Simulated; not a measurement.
**WS2: response to strain**

Take WS₂ in the 2H-MoS2 type structure (space group P6_3/mmc, No. 194; a = 3.154 Å, c = 12.141 Å; layered, stacked along the Cartesian z axis) as the base. Axes: x lies along a and z along c of the hexagonal cell.

Strains are applied to the cell and any free atomic positions relax; under stress the whole cell relaxes.

Calculations: PBE-D3(BJ), spin-orbit coupling left out, earlier PAW set.

Notes on the quantities. energy relative to the base: free energy F.

```tsv
change	energy relative to the base	hole mass	band gap
base	0 meV/atom	0.89 mₑ along c, 0.56 mₑ across (at Γ)	0.88 eV
isotropic strain +1.04 %	+4.1 meV/atom	1.0 mₑ along c, 0.55 mₑ across (at Γ)	0.94 eV
uniaxial strain ε_xx = +0.34 %	+0.2 meV/atom	0.90 mₑ along z, 0.55 mₑ across (at Γ)	0.89 eV
uniaxial strain ε_xx = +1.05 %	…	0.50 mₑ along x, 0.56 mₑ along y, 0.92 mₑ along z (at Γ)	0.89 eV
tensor shear ε_yz = −0.90 %	…	0.88 mₑ along z, 0.55 mₑ across (at Γ)	0.89 eV
tensor shear ε_xz = +0.73 %	+0.2 meV/atom	0.89 mₑ along z, 0.55 mₑ across (at Γ)	0.89 eV
uniaxial stress, 2 GPa compression along x	+0.9 meV/atom	0.60 mₑ along x, 0.54 mₑ along y, 0.86 mₑ along z (at Γ)	0.89 eV
tensor shear ε_yz = +2.16 %	+2.0 meV/atom	0.87 mₑ along z, 0.55 mₑ across (at Γ)	0.88 eV
uniaxial stress, 5 GPa compression along x	+5.1 meV/atom	0.69 mₑ along x, 0.53 mₑ along y, 0.83 mₑ along z (at Γ)	0.89 eV
```

Problem. Some entries are withheld; estimate them.

Solution. 
- uniaxial strain ε_xx = +1.05 %, energy relative to the base: +1.5 meV/atom
- tensor shear ε_yz = −0.90 %, energy relative to the base: +0.4 meV/atom

With W present, leaving out spin-orbit coupling can change the band edges. Masses are band curvatures over ±0.01 Å⁻¹ around the edge. Beyond what the load breaks, stability against distortions was not tested.
